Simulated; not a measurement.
Consider CdSiP2 in the chalcopyrite structure (space group I-42d, No. 122).

```xyz
8
Lattice="-2.8472 2.8472 5.2408 2.8472 -2.8472 5.2408 2.8472 2.8472 -5.2408" Properties=species:S:1:pos:R:3 pbc="T T T"
Cd     0.0000     2.8472     2.6204
Cd     0.0000     0.0000     0.0000
Si     2.8472     0.0000     2.6204
Si     0.0000     0.0000     5.2408
P      1.4236     1.6865    -1.3102
P      1.4236     1.1607     3.9306
P      4.0078     1.4236     1.3102
P     -1.1607     1.4236     6.5510
```

Level of theory: r2SCAN (PAW, spin-orbit coupling left out).

One change was made to it. Results:

| quantity | base | after |
|---|---|---|
| band gap | 1.60 eV | 1.58 eV |
| c/a ratio | 1.841 | 1.840 |

Task: Which change produced these results?
A. pressure 30 GPa
B. pressure 0.9 GPa
C. pressure 9 GPa
D. pressure −1 GPa
E. pressure 15 GPa

Result: B, pressure 0.9 GPa. For comparison, the band gap in the other runs: pressure −1 GPa gives 1.63 eV; pressure 15 GPa gives 1.18 eV; pressure 30 GPa gives zero; pressure 9 GPa gives 1.35 eV.

A case with no gap was solved on a k-mesh chosen for an insulator, which is coarse for it. From pressure 30 GPa on, the axis ratios lie over 15 % from the base's, so the cell there is far from its starting form. Load acts through the strain it causes; cell and atoms are relaxed under it. Stability against distortions was not tested. Competing high-pressure phases were not computed. All final runs are without spin polarisation. A zero or small gap of CdSiP2 under pressure 30 GPa can be the functional's error rather than a property of the material.
